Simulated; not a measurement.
Input:

```yaml
crystal:
  lattice:
    - [0.00000, 2.27636, 2.27636]
    - [2.27636, 0.00000, 2.27636]
    - [2.27636, 2.27636, 0.00000]
  atoms:
    - { symbol: Zn, position: [0.00000, 0.00000, 0.00000] }
    - { symbol: O, position: [0.75000, 0.75000, 0.75000] }
```

Calculation: r2SCAN with spin-orbit coupling, rigid bands (plane waves, PAW). How the cell was made: cell and atoms relaxed with r2SCAN.

Q: What conductivity effective mass do dilute electrons have at 300 K?

A: 0.196 mₑ.

Q: What conductivity effective mass do dilute holes have at 300 K?

A: 1.78 mₑ.

Q: And the band gap?

A: 1.10 eV at this level; semilocal functionals usually fall short of the measured gap.

Rigid bands, one relaxation time for all states, no polarons.

ZnO (F-43m) is not the form stable at room temperature and pressure; it is a metastable, high-pressure, high- or low-temperature or hypothetical form.
